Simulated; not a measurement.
Start from W in the bcc (W type) structure (space group Im-3m, No. 229; a = 3.1838 Å; relaxed with 0.1 eV smearing). Axes: x, y, z lie along the cube axes.

Computed with PBE, no spin-orbit coupling.

For the base:

- Shortest interatomic distance = 2.757 Å
- Band gap = zero

Perturbation: tensor shear ε_xy = +2.00 % (engineering shear γ = 0.0400); the atoms relax in the strained cell.

Question: What does the calculation give for the energy relative to the base, stress, shortest interatomic distance and band gap after the change?

Answer: The energy increases by 11 meV/atom; the stress (xx, yy, zz, yz, xz, xy; compression positive) comes out as (0.4, 0.4, 0.5, 0.0, 0.0, -5.7) GPa; the shortest interatomic distance shrinks by 0.0366 Å to 2.721 Å; the band gap is still zero.

Stability against distortions was not tested. The final runs are not spin-polarised.
